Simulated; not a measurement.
A geometry from early in the relaxation of O on the 1x1 (111) surface of fcc Ag, one in a 2x1 cell, started at the site 'hollow Ag-Ag-Ag over Ag at depth 2.4 Å'.

```yaml
crystal:
  lattice:
    - [5.86677, 0.00000, 0.00000]
    - [-1.46669, 2.54038, 0.00000]
    - [0.00000, 0.00000, 26.50000]
  atoms:
    - { symbol: Ag, position: [0.16667, 0.66667, 0.36572] }
    - { symbol: Ag, position: [0.66667, 0.66667, 0.36572] }
    - { symbol: Ag, position: [0.33333, 0.33333, 0.45551] }
    - { symbol: Ag, position: [0.83333, 0.33333, 0.45551] }
    - { symbol: Ag, position: [0.00255, 0.00255, 0.54506] }
    - { symbol: Ag, position: [0.49835, 0.99835, 0.54604] }
    - { symbol: Ag, position: [0.18287, 0.68287, 0.63602] }
    - { symbol: Ag, position: [0.65011, 0.65011, 0.63564] }
    - { symbol: O, position: [0.99461, 0.99461, 0.68353] }
```

Model: 9-atom slab, 7.1 Å thick at the start under the adsorbate (thin: gaps and levels are the slab's own), 6x12x1 mesh, Fermi-Dirac 0.1 eV, dipole correction, one frame; start symmetry kept, larger cells not searched; spin-polarised, no spin-orbit, no U, no dispersion correction.

**Question.** Which of the free atoms feel forces over three tenths of the largest in PBE, and what are they? Held atoms (counted from 1): 1, 2, 3, 4.

**Answer.** 

| atom | Fx (eV/Å) | Fy | Fz |
|---|---|---|---|
| O9 | -0.12 | -0.07 | -0.48 |
| Ag7 | -0.17 | -0.10 | 0.39 |
| Ag8 | 0.28 | 0.16 | 0.16 |
